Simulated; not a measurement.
# By hand: formation energy of SiC (2H, wurtzite, P6₃mc) from the elements

Subject: the formation energy of SiC (2H, wurtzite, P6₃mc) from the elements. Reaction: C (graphite) + Si (diamond) → SiC (2H, wurtzite). The sign is products less reactants. The value is per atom of the solid.

SiC (2H, wurtzite, P6₃mc), 4 atoms in the cell, strained: lattice held at the given values. Conventional cell: a = b = 3.074 Å, c = 5.045 Å, α = β = 90.00°, γ = 120.00°.

Method: PAW, neutral cells at 0 K with nuclei at rest, on structures from PBE+D3(BJ). The program runs with its PAW set soft_1. Other levels take these structures. The lattices are those relaxed with PBE+D3(BJ) or held as stated, so at other levels the solids can be strained, which adds to the spread.

Total energies of the cells in eV, at zero smearing width. They compare only within one column; the weights balance every element.

```csv
cell,atoms,weight,PBE+D3(BJ),PBEsol
"SiC (2H, wurtzite)",4,+2,-1775.51167,-1737.41081
C (graphite),4,−1,-1004.33948,-986.75990
Si (diamond),2,−2,-1272.24642,-1242.98728
```

PBE+D3(BJ): 2 × (-1775.51167) − (-1004.33948) − 2 × (-1272.24642) = -2.191 eV; dividing by 8 atoms gives -0.27 eV/atom.

PBEsol: 2 × (-1737.41081) − (-986.75990) − 2 × (-1242.98728) = -2.087 eV; dividing by 8 atoms gives -0.26 eV/atom.

What follows from the PBE+D3(BJ) value: A formula unit of SiC has 2 atoms, so it forms with -0.2739 × 2 = -0.548 eV, or -52.9 kJ/mol at 96.485 kJ/mol per eV.
